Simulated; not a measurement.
Start from GaN in the zinc blende structure (space group F-43m, No. 216; a = 4.549 Å). Axes: x, y, z lie along the cube axes.

The change: tensor shear ε_xz = −3.02 % (engineering shear γ = -0.0604); the atoms relax in the strained cell.

Levels (PAW): PBE (420 eV, without spin-orbit coupling); r2SCAN (500 eV, no spin-orbit coupling); HSE06 (420 eV, spin-orbit coupling left out); PBE+SOC (420 eV, with spin-orbit coupling).

One geometry, relaxed with PBE, under each level:

The valence-band top lists the three highest levels at Γ (Kramers pairs under SOC), from the VBM.

```csv
level,band gap,lowest conduction level above the VBM at special points,valence-band top at Γ,pressure
PBE,1.28 eV,Γ 1.28 eV; X 2.97 eV; T 3.13 eV; R 3.97 eV,"0.00, -0.22, -0.37 eV",0.24 GPa
r2SCAN,?,?,–,?
HSE06,2.49 eV,Γ 2.49 eV; X 4.06 eV; T 4.22 eV,–,–
PBE+SOC,1.28 eV,Γ 1.28 eV; X 2.97 eV; T 3.13 eV; R 3.97 eV,"0.00, -0.22, -0.37 eV",0.22 GPa
```

Question: Give the withheld r2SCAN results.

Answer: 
- r2SCAN, band gap: 1.67 eV
- r2SCAN, lowest conduction level above the VBM at special points: Γ 1.67 eV; X 3.37 eV; T 3.54 eV; R 4.49 eV
- r2SCAN, pressure: -5.90 GPa

Single points use the geometry relaxed with PBE. Their cutoffs differ, which shifts pressures a little. The spin-orbit shifts are approximate. No phonon test of stability was made. This is not the structure that GaN has at room temperature and ambient pressure. Labels are those of the standard path for the cell's own space group.
